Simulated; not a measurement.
# (AlP)7/(MgS)7 wurtzite (11-20) superlattice on MgS (AlP and MgS held in this type, which need not be the stable form)

A (11-20) superlattice of 7 layers of AlP and 7 of MgS (both in the wurtzite type), in-plane lattice that of MgS; the cell holds Al14P14Mg14S14 (AlP and MgS held in this type, which need not be the stable form). Offsets are the edge of MgS less that of AlP.

Values marked by level come from PBE (plane waves to 420 eV, PAW); HSE06 (plane waves to 420 eV, PAW). Geometries and values that name no level are of the first. Spin–orbit coupling is left out; PBE gaps are too small against experiment. Its k-point mesh 4×4×1, Fermi–Dirac width 0.01 eV. HSE06 ran on meshes of its own (3×3×5); its edges and gaps are taken over the mesh and over extra points off it, mostly where PBE has its edges.

* **period**: 27.54 Å
* **in-plane lattice vector**: 7.023 Å
* **strain of bulk AlP held on this lattice, in plane and along the normal**: +4.29 and +1.74 %, then -1.77 %
* **PBE gap of the superlattice over the mesh and listed points off it**: 2.24 eV
* **valence offset, MgS less AlP (PBE)**: -1.72 eV
* **valence offset, MgS less AlP (HSE06 edges on the PBE line-up)**: -1.99 eV

```xyz
56
Lattice="7.0225 0.0000 0.0000 0.0000 6.4928 0.0000 0.0000 0.0000 27.5439" Properties=species:S:1:pos:R:3 pbc="T T T"
Al    -0.0276    -0.0528     0.0756
P     -0.0890     2.3303     0.0406
Al     4.7093     3.1936     0.0756
P      4.7707     5.5767     0.0406
Al     3.5504    -0.1033     1.9232
P      3.4349     2.3282     1.9093
Al     1.1313     3.1431     1.9232
P      1.2468     5.5746     1.9093
Al     0.0166    -0.0977     3.8240
P     -0.0554     2.3323     3.8404
Al     4.6651     3.1486     3.8240
P      4.7370     5.5787     3.8404
Al     3.5244    -0.0970     5.7408
P      3.4592     2.3334     5.7408
Al     1.1573     3.1493     5.7408
P      1.2225     5.5798     5.7408
Al     0.0166    -0.0977     7.6576
P     -0.0554     2.3323     7.6412
Al     4.6651     3.1486     7.6576
P      4.7370     5.5787     7.6412
Al     3.5504    -0.1033     9.5584
P      3.4349     2.3282     9.5723
Al     1.1313     3.1431     9.5584
P      1.2468     5.5746     9.5723
Al    -0.0276    -0.0528    11.4060
P     -0.0890     2.3303    11.4411
Al     4.7093     3.1936    11.4060
P      4.7707     5.5767    11.4411
Mg     3.5154     0.0345    13.3953
S      3.5727     2.5424    13.3827
Mg     1.1663     3.2809    13.3953
S      1.1090     5.7888    13.3827
Mg    -0.0423     0.0940    15.4449
S      0.0374     2.5618    15.4757
Mg     4.7240     3.3404    15.4449
S      4.6442     5.8082    15.4757
Mg     3.4916     0.0986    17.4954
S      3.5312     2.5713    17.4724
Mg     1.1901     3.3450    17.4954
S      1.1505     5.8177    17.4724
Mg    -0.0105     0.0943    19.5128
S      0.0119     2.5680    19.5128
Mg     4.6922     3.3406    19.5128
S      4.6697     5.8143    19.5128
Mg     3.4916     0.0986    21.5302
S      3.5312     2.5713    21.5532
Mg     1.1901     3.3450    21.5302
S      1.1505     5.8177    21.5532
Mg    -0.0423     0.0940    23.5807
S      0.0374     2.5618    23.5499
Mg     4.7240     3.3404    23.5807
S      4.6442     5.8082    23.5499
Mg     3.5154     0.0345    25.6302
S      3.5727     2.5424    25.6429
Mg     1.1663     3.2809    25.6302
S      1.1090     5.7888    25.6429
```
